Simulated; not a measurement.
Consider interstitial Mg in corundum, charge state +2. These are PBE, PAW (plane waves to 420 eV) values and carry that method's errors.

120-site cell at the relaxed PBE lattice, the Γ point alone, smearing 0.01 eV, spin-restricted, no finite-size correction. No zero-point or tunnelling terms. The charge state is imposed; whether it is stable for some Fermi level was not computed. Sites that were not tried may lie lower. The start lies 0.26 eV above the lowest site run (PBE).

Barriers: single points on a 2×2×2 k-point mesh shifted by half a step along c at the bands' geometries.

Relaxed starting cell (atoms counted from 1):

```yaml
crystal:
  lattice:
    - [9.61750, 0.00000, 0.00000]
    - [-4.80875, 8.32900, 0.00000]
    - [0.00000, 0.00000, 13.12510]
  atoms:
    - { symbol: Al, position: [0.00014, 0.99982, 0.36831] }
    - { symbol: Al, position: [0.99990, 0.49917, 0.35334] }
    - { symbol: Al, position: [0.49973, 0.00007, 0.35334] }
    - { symbol: Al, position: [0.50080, 0.50024, 0.35334] }
    - { symbol: Al, position: [0.33820, 0.17208, 0.18879] }
    - { symbol: Al, position: [0.33348, 0.66649, 0.18642] }
    - { symbol: Al, position: [0.82789, 0.16562, 0.18879] }
    - { symbol: Al, position: [0.83435, 0.66177, 0.18879] }
    - { symbol: Al, position: [0.16886, 0.33598, 0.31661] }
    - { symbol: Al, position: [0.16759, 0.83111, 0.31661] }
    - { symbol: Al, position: [0.66681, 0.33316, 0.31631] }
    - { symbol: Al, position: [0.66399, 0.83238, 0.31661] }
    - { symbol: Al, position: [0.33587, 0.16849, 0.48094] }
    - { symbol: Al, position: [0.33348, 0.66649, 0.48060] }
    - { symbol: Al, position: [0.83148, 0.16689, 0.48094] }
    - { symbol: Al, position: [0.83308, 0.66410, 0.48094] }
    - { symbol: O, position: [0.34352, 0.99914, 0.24844] }
    - { symbol: O, position: [0.34802, 0.50025, 0.24943] }
    - { symbol: O, position: [0.84605, 0.00347, 0.25615] }
    - { symbol: O, position: [0.84717, 0.49663, 0.24995] }
    - { symbol: O, position: [0.15788, 0.15392, 0.25615] }
    - { symbol: O, position: [0.15269, 0.65195, 0.24943] }
    - { symbol: O, position: [0.64992, 0.15280, 0.24994] }
    - { symbol: O, position: [0.65608, 0.65644, 0.24844] }
    - { symbol: O, position: [0.32125, 0.33493, 0.41660] }
    - { symbol: O, position: [0.31996, 0.83256, 0.41583] }
    - { symbol: O, position: [0.81914, 0.33248, 0.41586] }
    - { symbol: O, position: [0.81745, 0.83128, 0.41859] }
    - { symbol: O, position: [0.16741, 0.48691, 0.41583] }
    - { symbol: O, position: [0.16869, 0.98568, 0.41859] }
    - { symbol: O, position: [0.66748, 0.48616, 0.41586] }
    - { symbol: O, position: [0.66504, 0.98583, 0.41660] }
    - { symbol: O, position: [0.01428, 0.18252, 0.41859] }
    - { symbol: O, position: [0.01414, 0.67872, 0.41660] }
    - { symbol: O, position: [0.51381, 0.18083, 0.41586] }
    - { symbol: O, position: [0.51305, 0.68000, 0.41583] }
    - { symbol: O, position: [0.00082, 0.34389, 0.24844] }
    - { symbol: O, position: [0.99649, 0.84208, 0.25615] }
    - { symbol: O, position: [0.50334, 0.35005, 0.24995] }
    - { symbol: O, position: [0.49972, 0.84727, 0.24943] }
    - { symbol: Al, position: [0.33539, 0.16558, 0.68313] }
    - { symbol: Al, position: [0.33348, 0.66649, 0.68397] }
    - { symbol: Al, position: [0.83439, 0.16932, 0.68313] }
    - { symbol: Al, position: [0.83064, 0.66458, 0.68313] }
    - { symbol: Al, position: [0.16650, 0.33484, 0.51957] }
    - { symbol: Al, position: [0.16880, 0.83347, 0.51957] }
    - { symbol: Al, position: [0.66681, 0.33316, 0.51931] }
    - { symbol: Al, position: [0.66513, 0.83117, 0.51957] }
    - { symbol: Al, position: [0.00014, 0.99982, 0.63711] }
    - { symbol: Al, position: [0.00007, 0.50094, 0.64659] }
    - { symbol: Al, position: [0.50134, 0.99990, 0.64659] }
    - { symbol: Al, position: [0.49902, 0.49863, 0.64659] }
    - { symbol: Al, position: [0.16453, 0.33583, 0.80940] }
    - { symbol: Al, position: [0.17175, 0.83543, 0.80940] }
    - { symbol: Al, position: [0.66681, 0.33316, 0.81260] }
    - { symbol: Al, position: [0.66414, 0.82822, 0.80940] }
    - { symbol: O, position: [0.18232, 0.16723, 0.57959] }
    - { symbol: O, position: [0.18110, 0.66754, 0.58365] }
    - { symbol: O, position: [0.68054, 0.16706, 0.58351] }
    - { symbol: O, position: [0.67692, 0.66212, 0.58092] }
    - { symbol: O, position: [0.48697, 0.31942, 0.58351] }
    - { symbol: O, position: [0.48690, 0.81887, 0.58365] }
    - { symbol: O, position: [0.98565, 0.32305, 0.58092] }
    - { symbol: O, position: [0.98537, 0.81765, 0.57959] }
    - { symbol: O, position: [0.15884, 0.99391, 0.73908] }
    - { symbol: O, position: [0.15303, 0.50351, 0.75009] }
    - { symbol: O, position: [0.65733, 0.00137, 0.75155] }
    - { symbol: O, position: [0.65181, 0.49901, 0.75025] }
    - { symbol: O, position: [0.00606, 0.16444, 0.73908] }
    - { symbol: O, position: [0.99860, 0.65547, 0.75155] }
    - { symbol: O, position: [0.50096, 0.15231, 0.75025] }
    - { symbol: O, position: [0.49646, 0.64903, 0.75009] }
    - { symbol: O, position: [0.34450, 0.34264, 0.75155] }
    - { symbol: O, position: [0.35094, 0.84694, 0.75009] }
    - { symbol: O, position: [0.84766, 0.34816, 0.75025] }
    - { symbol: O, position: [0.83553, 0.84113, 0.73908] }
    - { symbol: O, position: [0.33785, 0.01431, 0.58092] }
    - { symbol: O, position: [0.33243, 0.51307, 0.58365] }
    - { symbol: O, position: [0.83274, 0.01460, 0.57959] }
    - { symbol: O, position: [0.83291, 0.51299, 0.58351] }
    - { symbol: Al, position: [0.17406, 0.34083, 0.01864] }
    - { symbol: Al, position: [0.16724, 0.82591, 0.01864] }
    - { symbol: Al, position: [0.66681, 0.33316, 0.01934] }
    - { symbol: Al, position: [0.65913, 0.83273, 0.01864] }
    - { symbol: Al, position: [0.00014, 0.99982, 0.99980] }
    - { symbol: Al, position: [0.99994, 0.50037, 0.85048] }
    - { symbol: Al, position: [0.50089, 0.00003, 0.85048] }
    - { symbol: Al, position: [0.49960, 0.49908, 0.85048] }
    - { symbol: Al, position: [0.34309, 0.17052, 0.98042] }
    - { symbol: Al, position: [0.33348, 0.66649, 0.97994] }
    - { symbol: Al, position: [0.82945, 0.17207, 0.98042] }
    - { symbol: Al, position: [0.82789, 0.65688, 0.98042] }
    - { symbol: Al, position: [0.00014, 0.99982, 0.17814] }
    - { symbol: Al, position: [0.00132, 0.49902, 0.14937] }
    - { symbol: Al, position: [0.49816, 0.99865, 0.14937] }
    - { symbol: Al, position: [0.50095, 0.50181, 0.14937] }
    - { symbol: O, position: [0.01463, 0.33163, 0.91701] }
    - { symbol: O, position: [0.00813, 0.83796, 0.92459] }
    - { symbol: O, position: [0.51601, 0.33571, 0.91722] }
    - { symbol: O, position: [0.51616, 0.83432, 0.91629] }
    - { symbol: O, position: [0.31863, 0.48381, 0.91629] }
    - { symbol: O, position: [0.31746, 0.98533, 0.91701] }
    - { symbol: O, position: [0.82016, 0.48395, 0.91722] }
    - { symbol: O, position: [0.83030, 0.99184, 0.92459] }
    - { symbol: O, position: [0.48311, 0.16501, 0.08345] }
    - { symbol: O, position: [0.48592, 0.66595, 0.08282] }
    - { symbol: O, position: [0.99428, 0.15723, 0.08357] }
    - { symbol: O, position: [0.98446, 0.66532, 0.08449] }
    - { symbol: O, position: [0.33465, 0.31865, 0.08449] }
    - { symbol: O, position: [0.33402, 0.81947, 0.08282] }
    - { symbol: O, position: [0.83496, 0.31761, 0.08345] }
    - { symbol: O, position: [0.84274, 0.83656, 0.08357] }
    - { symbol: O, position: [0.16341, 0.00568, 0.08357] }
    - { symbol: O, position: [0.18050, 0.51405, 0.08282] }
    - { symbol: O, position: [0.68132, 0.01550, 0.08449] }
    - { symbol: O, position: [0.68236, 0.51685, 0.08345] }
    - { symbol: O, position: [0.16200, 0.16967, 0.92459] }
    - { symbol: O, position: [0.16564, 0.68134, 0.91629] }
    - { symbol: O, position: [0.66426, 0.17981, 0.91722] }
    - { symbol: O, position: [0.66834, 0.68251, 0.91701] }
    - { symbol: Mg, position: [0.00014, 0.99983, 0.82420] }
```
Cell charge +2.

End state 1 differs by these moves (Å; atoms that move under 0.08 Å are left out):

```tsv
atom	element	Δx	Δy	Δz
1	Al	0.00	0.00	-0.61
19	O	0.00	-0.06	-0.16
21	O	-0.05	0.03	-0.16
28	O	0.13	0.09	-0.03
30	O	-0.15	0.07	-0.03
33	O	0.01	-0.16	-0.03
38	O	0.05	0.03	-0.16
41	Al	0.01	-0.01	0.10
43	Al	0.00	0.02	0.10
44	Al	-0.02	-0.01	0.10
49	Al	0.00	0.00	-1.80
53	Al	0.02	-0.01	0.10
54	Al	-0.01	-0.01	0.10
56	Al	0.00	0.02	0.10
57	O	-0.09	-0.05	-0.05
64	O	0.01	0.10	-0.05
65	O	0.00	0.10	0.29
69	O	-0.09	-0.05	0.29
76	O	0.09	-0.05	0.29
79	O	0.09	-0.06	-0.05
85	Al	0.00	0.00	-1.80
93	Al	0.00	0.00	-0.61
98	O	0.09	-0.05	-0.05
104	O	-0.09	-0.06	-0.05
107	O	-0.13	0.09	-0.03
112	O	-0.01	-0.16	-0.03
113	O	0.15	0.07	-0.03
117	O	-0.01	0.10	-0.05
121	Mg	0.00	0.00	-1.95
```

### Question
Predict the forward and backward barriers to end state 1 from PBE, PAW.

### Answer
forward 2.00 eV, backward 2.00 eV; at the saddle point atom 121 has neighbours 3 O at 1.80 Å. The program found a first-order saddle point.
